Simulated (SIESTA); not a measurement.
SIESTA run on CsI (P1, 2 atoms in the cell): self-consistent single point.

Method: GGA PBE with spin-orbit coupling, numerical atomic orbitals DZP, PseudoDojo PBE fully relativistic norm-conserving potentials (rewritten from UPF to PSML) run with SIESTA 5.4.2.

```
CELL_PARAMETERS angstrom
      4.66521     0.00000     0.00000
      0.00000     4.66521     0.00000
      0.00000     0.00000     4.66521
ATOMIC_POSITIONS crystal
  Cs 0.99723 0.00291 0.00239
  I  0.50277 0.49710 0.49761
```

Reference input (self-consistent single point, DFT, GGA PBE, numerical atomic orbitals DZP, PseudoDojo PBE standard norm-conserving potentials (rewritten from UPF to PSML)): XC.functional = GGA; XC.authors = PBE; potentials = PseudoDojo PBE standard; PAO.BasisSize = DZP; PAO.EnergyShift = 0.01 Ry; MeshCutoff = 300 Ry; kgrid.MonkhorstPack = 5 5 5; OccupationFunction = FD; ElectronicTemperature = 10 K; MaxSCFIterations = 150; SCF.Mixer.Method = Pulay; SCF.Mixer.Weight = 0.25. This run's input differs from it in these lines:

```diff
@@ -1,2 +1,2 @@
-# files in the folder: Cs.psml I.psml (PseudoDojo PBE standard)
+# files in the folder: Cs.psml I.psml (PseudoDojo PBE fully relativistic)
 SystemName  CsI
@@ -34,2 +34,7 @@
 ElectronicTemperature        10 K
+Spin                         spin-orbit
+%block DM.InitSpin
+  1 0.00 0.00 0.00
+  2 0.00 0.00 0.00
+%endblock DM.InitSpin
```

Log, with long lists cut:

```
        iscf     Eharris(eV)        E_KS(eV)     FreeEng(eV)     dDmax    Ef(eV) dHmax(eV)
   scf:    1     -990.516971     -989.303444     -989.303444  0.232632 -4.094964  2.453611
     spin moment: {S} , |S| = {    0.00000   -0.00000    0.00000 }     0.00000
   scf:    2     -989.536182     -989.422328     -989.422328  0.020543 -4.552086  1.552028
     spin moment: {S} , |S| = {   -0.00000   -0.00000    0.00000 }     0.00000
   scf:    3     -989.538604     -989.486008     -989.486008  0.028007 -2.589096  0.254778
     spin moment: {S} , |S| = {    0.00000    0.00000   -0.00000 }     0.00000
   [... lines left out ...]
     spin moment: {S} , |S| = {    0.00000   -0.00000   -0.00000 }     0.00000
   scf:    7     -989.488031     -989.488034     -989.488034  0.000079 -2.750624  0.001696
     spin moment: {S} , |S| = {   -0.00000   -0.00000    0.00000 }     0.00000
   scf:    8     -989.488020     -989.488034     -989.488034  0.000087 -2.748668  0.001525
     spin moment: {S} , |S| = {   -0.00000    0.00000   -0.00000 }     0.00000
   scf:    9     -989.488041     -989.488034     -989.488034  0.000030 -2.749492  0.000041
     spin moment: {S} , |S| = {    0.00000   -0.00000   -0.00000 }     0.00000
SCF Convergence by DM+H criterion
max |DM_out - DM_in|         :     0.0000295680
max |H_out - H_in|      (eV) :     0.0000410214
SCF cycle converged after 9 iterations

Using DM_out to compute the final energy and forces

siesta: E_KS(eV) =             -989.4880

siesta: E_KS - E_eggbox =      -989.4880

siesta: Atomic forces (eV/Ang):
     1    0.019634   -0.020616   -0.016929
     2   -0.019495    0.020477    0.016813
   Tot    0.000139   -0.000138   -0.000116
   Max    0.020616
   Res    0.019058    sqrt( Sum f_i^2 / 3N )
   Max    0.020616    constrained

Stress tensor Voigt[x,y,z,yz,xz,xy] (kbar):       -3.93       -3.93       -3.93       -0.03        0.03        0.03
(Free)E + p*V (eV/cell)     -989.2389
Target enthalpy (eV/cell)     -989.4880

siesta: Program's energy decomposition (eV):
siesta: Enl(+so)=       141.923206
   [... lines left out ...]
siesta: FreeEng =      -989.488034
siesta: Cell volume =        101.534490 Ang**3
siesta:           3.93049558          3.71902894  kBar
   [... lines left out ...]

Total              16.00000   0.00000      0.000  -0.000   0.000

Mulliken Atomic Populations:
Atom #   charge [q] valence [e]           S      Sx [e]      Sy [e]      Sz [e]  Species
     1     0.114879    8.885121    0.000000   -0.000000   -0.000000   -0.000000  Cs
     2    -0.114879    7.114879    0.000000    0.000000   -0.000000    0.000000  I
 Total     0.000000                0.000000    0.000000   -0.000000   -0.000000
```

The run converged in 9 iterations. Against the reference run the pressure moves little (0.42 to 0.39 GPa), the largest force moves little (0.032 to 0.033 eV/Å) and the gap on the mesh goes from 3.521 to 3.270 eV.

The starting cell comes from a database of computed structures (which also holds hypothetical and non-ambient phases and stackings), without a prior relaxation at this level. Its atoms were displaced at random from the sites of space group no. 221. Values carry the incompleteness of an atom-centred basis. The basis of the alkali or alkaline-earth atoms may lack their empty d shell, which can raise the gap.
